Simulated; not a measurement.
Cs₂O (R-3m, No. 166) was calculated with PBE-D3(BJ) (plane waves, PAW).

Run with plane-wave cutoff 520 eV, scalar-relativistic PAW data made under PBE.

Computed at the level's own relaxed cell.

### Question
Give the computed lattice parameter a and lattice parameter c.

### Answer

- lattice parameter a: 4.184 Å
- lattice parameter c: 20.068 Å

Spin–orbit coupling is not included.

Computing time: around 70 core-seconds (rough).
